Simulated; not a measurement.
Adsorption energy and surface dipole of H on monolayer 1H WS2, one in a 3x3 cell, started at the site 'bridge S-S (span 3.2 Å)', worked from the runs' numbers; total energies count from the potentials' own zero.

Host crystal: monolayer 1H WS2, with a band gap (PBE, scalar-relativistic without spin-orbit coupling).

These are PBE (plane waves to 420 eV, PAW) values and carry that method's errors.

Set-up: 28 atoms; mesh 2x2x1; 0.01 eV smearing; dipole correction on; 1 atoms held, the rest relaxed; no symmetry held; spin-polarised, ending with about 1.0 μB a cell; orders that need a larger cell were not tried, no spin-orbit, no U, no dispersion correction. At the end it is bonded to 2 S. In PBE it is, or lies within 0.03 eV of, the lowest of the starts that converged.

```
quantity                                                             value
----------------------------------------------------------  --------------
slab with the adsorbate                                     -109736.640 eV
clean slab, same cell and mesh                              -109722.909 eV
reference, ½ H2(g)                                              -15.872 eV
area of the cell                                                  79.19 Å²
change of the step from the bottom to the top vacuum level       -0.100 eV
```

Question: What is the adsorption energy against this reference?

Answer: E(slab + adsorbate) − E(slab) − E(reference) = 2.14 eV, so in this state the adsorbate is less stable than in the reference, at a coverage of 1.26 a nm².

Question: What dipole does adsorption add to the slab along the outward normal (Helmholtz relation, ε₀ = 0.005526 e/(V·Å))?

Answer: p = −ε₀·A·ΔV = 0.044 e·Å = 0.21 D; its positive end points to the vacuum, which lowers the vacuum level.
